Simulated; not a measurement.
A geometry from early in the relaxation of the (100) surface of RuAl in its 1x1 cell (cut with top plane Ru, bottom plane Ru), outermost plane spacing 1.50 Å in the ideal cut (one of several cuts of this face), with 1 Ru a cell over the bulk's ratio.

Host crystal: RuAl, a metal or without a clear band gap (PBE).

```xyz
9
Lattice="3.0036 0.0000 0.0000 0.0000 3.0036 0.0000 0.0000 0.0000 28.5000" Properties=species:S:1:pos:R:3 pbc="T T T"
Ru     1.5018     1.5018     8.2428
Al     0.0000     0.0000     9.7446
Ru     1.5018     1.5018    11.2464
Al     0.0000     0.0000    12.7482
Ru     1.5018     1.5018    14.2500
Al     0.0000     0.0000    15.7518
Ru     1.5018     1.5018    17.2536
Al     0.0000     0.0000    18.7554
Ru     1.5018     1.5018    20.2572
```

Set-up: 9 atoms, Al4Ru5, 12.0 Å thick at the start; mesh 12x12x1; 0.1 eV smearing; dipole correction on; one frame; start symmetry kept, larger cells not searched; no spin, no spin-orbit, no U.

Task: Which of the free atoms feel forces over three tenths of the largest in PBE, and what are they?

Result: 

```csv
atom,Fx (eV/Å),Fy,Fz
Ru1,0.00,0.00,0.60
Ru9,0.00,0.00,-0.60
Ru3,0.00,0.00,-0.34
Ru7,0.00,0.00,0.34
Al2,0.00,0.00,-0.24
Al8,0.00,0.00,0.24
```
